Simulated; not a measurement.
Starting structure for Cl on the 1x1 (111) surface of fcc Ag, one in a 1x1 cell, started at the site 'hollow Ag-Ag-Ag over Ag at depth 4.7 Å'.

```yaml
crystal:
  lattice:
    - [2.93338, 0.00000, 0.00000]
    - [-1.46669, 2.54038, 0.00000]
    - [0.00000, 0.00000, 26.50000]
  atoms:
    - { symbol: Ag, position: [0.33333, 0.66667, 0.36572] }
    - { symbol: Ag, position: [0.66667, 0.33333, 0.45551] }
    - { symbol: Ag, position: [0.00000, 0.00000, 0.54449] }
    - { symbol: Ag, position: [0.33333, 0.66667, 0.63428] }
    - { symbol: Cl, position: [0.66667, 0.33333, 0.70522] }
```

The numbers are results of PBE (plane waves to 420 eV, PAW), not measurements.

Model: 5-atom slab, 7.1 Å thick at the start under the adsorbate (thin: gaps and levels are the slab's own), 12x12x1 mesh, Fermi-Dirac 0.1 eV, dipole correction, 2 atoms held, the rest relaxed; symmetry of the start imposed; no spin, no spin-orbit, no U, no dispersion correction. Held atoms (counted from 1): 1, 2.

Q: Which atoms move most when this structure relaxes, how far, and what energy is gained?

A: the energy falls by 0.14 eV. At the end it is bonded to 3 Ag. In PBE it is, or lies within 0.03 eV of, the lowest of the starts that converged. Moves over a fifth of the largest (Å, atoms counted from 1):

```tsv
atom	Δx	Δy	Δz
Cl5	0.00	0.00	0.26
```

Path of the relaxation:

| step | E − E_final (eV) | largest force component (eV/Å) |
|---|---|---|
| 1 | 0.140 | 1.253 |
| 2 | 0.029 | 0.475 |
| 3 | 0.002 | 0.109 |
| 4 | 0.000 | 0.005 |
